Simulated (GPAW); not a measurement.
A short convergence ladder for PbTe (Fm-3m, 2 atoms in the cell)

```
PbTe
1.0
    0.00000     3.22031     3.22031
    3.22031     0.00000     3.22031
    3.22031     3.22031     0.00000
Te Pb
1 1
Direct
  0.50000   0.50000   0.50000
  0.00000   0.00000   0.00000
```

Base method: PBE, GPAW PAW datasets PBE (gpaw-data 1.0.1) (plane waves; GPAW).

Base settings: mode = pw; ecut = 600 eV; xc = PBE; kpts = 5 5 5; mesh shift (steps) = 0 0 0; occupations.name = fermi-dirac; occupations.width = 0.05 eV; nbands = -6; convergence.bands = -4; symmetry.symmorphic = false.

**The force threshold of a relaxation**

On PbTe (I4mm, 2 atoms in the cell): one atom moved by 0.15 angstrom.

In this ladder: convergence.density = 1e-05 e/electron; optimizer = BFGS.

The mesh stays at the base's, so the ladder's end is converged at best in this setting alone.

Only quantities that move along the ladder and can be compared are tabulated.

| fmax | free energy less the last step's (meV/atom) | largest force left (eV/Å) | relaxation steps |
|---|---|---|---|
| 0.2 eV/Å | 2.86 | 0.1069 | 0 |
| 0.1 eV/Å | 0.40 | 0.0276 | 2 |
| 0.05 eV/Å | 0.40 | 0.0276 | 2 |
| 0.02 eV/Å | 0.13 | 0.0142 | 3 |
| 0.005 eV/Å | 0.01 | 0.0028 | 4 |
| 0.001 eV/Å | 0.00 | 0.0006 | 5 |

Coarsest fmax that holds the largest force left within 0.02 eV/Å of the last step, with all finer ones: 0.02 eV/Å; the step before is off by 0.027 eV/Å.

Coarsest fmax that holds the free energy within 0.2 meV/atom of the last step, with all finer ones: 0.02 eV/Å; the step before is off by 0.40 meV/atom.

Two neighbours can agree and both be off: 0.1 eV/Å and 0.05 eV/Å differ by 0.00 meV/atom in the free energy, yet lie about 0.40 meV/atom from the last step.

On the base run: the starting cell has typed, rounded lattice constants, without a prior relaxation at this level. Its lattice was rescaled by up to half a per cent. A gap is left out here, as mesh or smearing make it unsure.
